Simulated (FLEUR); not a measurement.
Short convergence ladders for Be (P-3m1, 2 atoms in the cell)

```xyz
2
Lattice="1.1393 -1.9733 0.0000 1.1393 1.9733 0.0000 0.0000 0.0000 3.5621" Properties=species:S:1:pos:R:3 pbc="T T T"
Be     1.1393     0.6578     0.9405
Be     1.1393    -0.6578     2.6716
```

Base method: FLEUR with PBE, all-electron FLAPW (FLEUR), scalar-relativistic valence.

Base settings: Kmax = 4.3 1/bohr; GmaxXC = 12.9 1/bohr; xcFunctional = pbe; jspins = 1; l_soc = F; mode = hist; fermiSmearingEnergy = 0.00367493 Htr; mesh (inpgen div1-3) = 8 8 4; inpgen gamma flag = true; Gmax = 12.9 1/bohr.

Core times come from one kind of shared machine, to one figure; runs under 30 s give none.

**The width of Fermi-Dirac smearing**

In this ladder: kpt_div = 13 13 7; kpt_gamma = false.

Narrow widths need finer meshes than wide ones, so the last steps can hold mesh noise.

Only quantities that move along the ladder and can be compared are tabulated; pressure and forces are left out, as mesh noise rules them at narrow widths.

| fermiSmearingEnergy | free energy less the last step's (meV/atom) | energy extrapolated to zero width less the last step's (meV/atom) |
|---|---|---|
| 0.0367493 Htr | -244.99 | 60.28 |
| 0.0183747 Htr | -41.22 | 11.33 |
| 0.0110248 Htr | -11.72 | 1.54 |
| 0.00734986 Htr | -4.65 | 0.24 |
| 0.00367493 Htr | -0.90 | -0.06 |
| 0.00183747 Htr | 0.00 | 0.00 |

Widest fermiSmearingEnergy that holds the free energy within 2 meV/atom of the last step, with all finer ones: 0.00367493 Htr; the step before is off by 4.6 meV/atom.

Widest fermiSmearingEnergy that holds the energy extrapolated to zero width within 0.5 meV/atom of the last step, with all finer ones: 0.00734986 Htr; the step before is off by 1.5 meV/atom.

The extrapolation to zero width removes most of the smearing's effect on the energy.

**The mesh under tetrahedron occupations**

In this ladder: mode = tetra; fermiSmearingEnergy = 0.0001 Htr.

Only quantities that move along the ladder and can be compared are tabulated.

| kpt_div | free energy less the last step's (meV/atom) | core time / last (rough) |
|---|---|---|
| 7 7 4 | 66.17 | – |
| 8 8 5 | 9.01 | – |
| 10 10 6 | 26.37 | – |
| 13 13 7 | 13.44 | – |
| 16 16 9 | 6.98 | – |
| 20 20 11 | 4.81 | 0.2 |
| 25 25 14 | 2.06 | 0.3 |
| 31 31 17 | 1.00 | 0.5 |
| 38 38 22 | 0.00 | 1 |

Coarsest kpt_div that holds the free energy within 0.5 meV/atom: not settled: the last two steps still differ by 1.0 meV/atom, over half the tolerance, so the ladder does not show it.

On the base run: the starting cell has typed, rounded lattice constants, without a prior relaxation at this level. Its lattice was rescaled by up to half a per cent. One atom was moved a little off its site on purpose. Values depend on the basis (sphere radii, cutoffs, local orbitals), which need not be converged.

Left out of this page: 2 runs of the series outside the window shown, repeating another row's setting, or not comparable.
